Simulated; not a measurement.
```
CELL_PARAMETERS angstrom
      2.78600     0.00000     0.00000
     -1.39300     2.41275     0.00000
      0.00000     0.00000    34.32415
ATOMIC_POSITIONS crystal
  Pd 0.00000 0.00000 0.00006
  Pd 0.66667 0.33333 0.06683
  Pd 0.33333 0.66667 0.13317
  Pd 0.00000 0.00000 0.19994
  Pd 0.33333 0.66667 0.26667
  Pd 0.66667 0.33333 0.33340
  Pd 0.33333 0.66667 0.40017
  Pd 0.00000 0.00000 0.46650
  Pd 0.66667 0.33333 0.53327
  Pd 0.00000 0.00000 0.60000
  Pd 0.33333 0.66667 0.66673
  Pd 0.00000 0.00000 0.73350
  Pd 0.66667 0.33333 0.79983
  Pd 0.33333 0.66667 0.86660
  Pd 0.66667 0.33333 0.93333
```

Method: PBE (plane waves to 420 eV, PAW). Scalar-relativistic, without spin–orbit coupling. Its k-point mesh 27×27×3, Fermi–Dirac width 0.1 eV.

Problem. Which polytype is this, and how does it compare with the cubic form?

Solution. Pd 15R (hcchc), stacking ACBABCBACABACBC, hexagonality 40 %, space group R-3m (a stacking that need not occur in nature); +11 meV/atom against 3C, layer spacing over a = 0.8213 (ideal 0.8165).
